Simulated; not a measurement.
Cell and atoms of amorphous Ge₂₂O₄₀:

```yaml
crystal:
  lattice:
    - [9.99099, 0.00000, 0.00000]
    - [0.00000, 9.99099, 0.00000]
    - [0.00000, 0.00000, 9.99099]
  atoms:
    - { symbol: Ge, position: [0.88939, 0.13966, 0.24126] }
    - { symbol: Ge, position: [0.22336, 0.68339, 0.78418] }
    - { symbol: Ge, position: [0.65843, 0.86583, 0.62765] }
    - { symbol: Ge, position: [0.81858, 0.40679, 0.83829] }
    - { symbol: Ge, position: [0.20412, 0.91378, 0.53534] }
    - { symbol: Ge, position: [0.10581, 0.00646, 0.78373] }
    - { symbol: Ge, position: [0.06221, 0.44958, 0.62698] }
    - { symbol: Ge, position: [0.00656, 0.59244, 0.03597] }
    - { symbol: Ge, position: [0.59922, 0.26893, 0.87557] }
    - { symbol: Ge, position: [0.46703, 0.65873, 0.49190] }
    - { symbol: Ge, position: [0.91020, 0.90408, 0.45890] }
    - { symbol: Ge, position: [0.48312, 0.73395, 0.18280] }
    - { symbol: Ge, position: [0.97061, 0.90312, 0.04655] }
    - { symbol: Ge, position: [0.59034, 0.24235, 0.19263] }
    - { symbol: Ge, position: [0.07980, 0.39086, 0.29049] }
    - { symbol: Ge, position: [0.46175, 0.99416, 0.38873] }
    - { symbol: Ge, position: [0.35616, 0.45033, 0.15203] }
    - { symbol: Ge, position: [0.28381, 0.02294, 0.07758] }
    - { symbol: Ge, position: [0.48337, 0.79690, 0.89336] }
    - { symbol: Ge, position: [0.28078, 0.28533, 0.84510] }
    - { symbol: Ge, position: [0.76062, 0.62757, 0.39354] }
    - { symbol: Ge, position: [0.36511, 0.32226, 0.48066] }
    - { symbol: O, position: [0.28569, 0.38284, 0.00309] }
    - { symbol: O, position: [0.12655, 0.92986, 0.12054] }
    - { symbol: O, position: [0.76908, 0.23147, 0.82017] }
    - { symbol: O, position: [0.89543, 0.47193, 0.69183] }
    - { symbol: O, position: [0.21177, 0.85948, 0.72170] }
    - { symbol: O, position: [0.75943, 0.26161, 0.23822] }
    - { symbol: O, position: [0.19885, 0.11964, 0.88729] }
    - { symbol: O, position: [0.45019, 0.24598, 0.78072] }
    - { symbol: O, position: [0.41625, 0.49527, 0.51839] }
    - { symbol: O, position: [0.96960, 0.93918, 0.87080] }
    - { symbol: O, position: [0.03618, 0.23665, 0.21316] }
    - { symbol: O, position: [0.56399, 0.18026, 0.02851] }
    - { symbol: O, position: [0.90447, 0.73695, 0.05781] }
    - { symbol: O, position: [0.59470, 0.89199, 0.79025] }
    - { symbol: O, position: [0.40220, 0.66763, 0.79438] }
    - { symbol: O, position: [0.83402, 0.88517, 0.62132] }
    - { symbol: O, position: [0.02244, 0.40947, 0.45631] }
    - { symbol: O, position: [0.07416, 0.83343, 0.44436] }
    - { symbol: O, position: [0.89419, 0.07110, 0.40431] }
    - { symbol: O, position: [0.18093, 0.33272, 0.69462] }
    - { symbol: O, position: [0.62407, 0.69292, 0.57820] }
    - { symbol: O, position: [0.56324, 0.66312, 0.33089] }
    - { symbol: O, position: [0.45773, 0.90251, 0.23474] }
    - { symbol: O, position: [0.26255, 0.38188, 0.29916] }
    - { symbol: O, position: [0.81071, 0.79619, 0.35709] }
    - { symbol: O, position: [0.14484, 0.64856, 0.93732] }
    - { symbol: O, position: [0.59312, 0.97906, 0.50693] }
    - { symbol: O, position: [0.57788, 0.73152, 0.03298] }
    - { symbol: O, position: [0.05014, 0.54178, 0.20201] }
    - { symbol: O, position: [0.85300, 0.01643, 0.11938] }
    - { symbol: O, position: [0.36073, 0.79895, 0.48949] }
    - { symbol: O, position: [0.34068, 0.62860, 0.16944] }
    - { symbol: O, position: [0.30373, 0.04181, 0.45603] }
    - { symbol: O, position: [0.14805, 0.60714, 0.64283] }
    - { symbol: O, position: [0.09099, 0.04627, 0.61331] }
    - { symbol: O, position: [0.64669, 0.44609, 0.88265] }
    - { symbol: O, position: [0.92860, 0.44553, 0.97295] }
    - { symbol: O, position: [0.34942, 0.88413, 0.96385] }
    - { symbol: O, position: [0.49862, 0.15946, 0.32081] }
    - { symbol: O, position: [0.52414, 0.40792, 0.19756] }
```

These are PBE, scalar-relativistic without spin-orbit coupling (plane waves to 420 eV, PAW) values and carry that method's errors. Neutral PBE cell, which sets pressure and energy: sampling: a 2×2×2 Γ-centred mesh; Fermi-Dirac width 0.02 eV; no spin polarisation. The usual formal charges leave 8 electrons over, so the level spacing at the Fermi energy parts defect or band states and needn't be the band gap.

The cell was made by melting and quenching with the CHGNet potential and then relaxed with DFT. O atoms were pushed apart under 1.9 Å during the dynamics, to hinder bonds among them. The hot cell started wider than the set density and was brought back towards it in steps. It is the lowest in DFT energy of 2 quenches. It is a model cell: composition and starting density were chosen by hand, and all elements were melted together. No dispersion term was used. Its density started from a set value of 3.98 and ended at 3.73 g/cm³. The quench (nominally 170 K/ps over its main leg) was far faster than any real one, so the model tends to hold more defects than a real film. Values belong to this one cell and scatter from quench to quench. The volume was free in the relaxation, at fixed shape.

### Question
Give the pressure, the energy against reference phases and the spacing of the highest filled and lowest empty levels.

### Answer

The pressure on a 2×2×2 Γ-centred mesh comes out as 0.13 GPa. The largest force and stress component on that mesh (the relaxation ran on the zone centre alone) comes out as 0.44 eV/Å and 0.5 GPa and the energy relative to quartz-type GeO2 + germanium (lowest mix at this level among the phases computed, not always the ambient ones) is 0.127 eV/atom. The level spacing at the Fermi energy on a 2×2×2 Γ-centred mesh (PBE) comes out as within the smearing (under twice its width).

### Question
At PBE and the zone centre, how localised are the states just below and above the Fermi level (participation number: the atoms over which a state spreads)?

### Answer
The highest filled state is spread over 30.0 atoms' worth, largest on Ge20, with weights by element (charge in smoothed Voronoi cells) O 0.58, Ge 0.42. The lowest empty state is spread over 35.1 atoms' worth, largest on Ge20, with weights by element (charge in smoothed Voronoi cells) O 0.56, Ge 0.44.

The spare electrons fill defect levels or the bottom of the conduction band, and on the 2×2×2 mesh the levels at the Fermi energy are partly filled. At the zone centre alone, a spacing of 0.74 eV parts the filled levels from the empty ones.

Neighbours within Ge-Ge 2.81 Å, Ge-O 2.48 Å, O-O 1.58 Å count as bonded. Two cations that share two anions don't count as bonded, nor two that share one unless they lie closer than Ge-Ge 2.57 Å.

A PBE run at the zone centre alone, started with 1 μB on atoms that lack a bond or may hold spare charge, lost its moments; other starts and denser meshes weren't tried with spin.
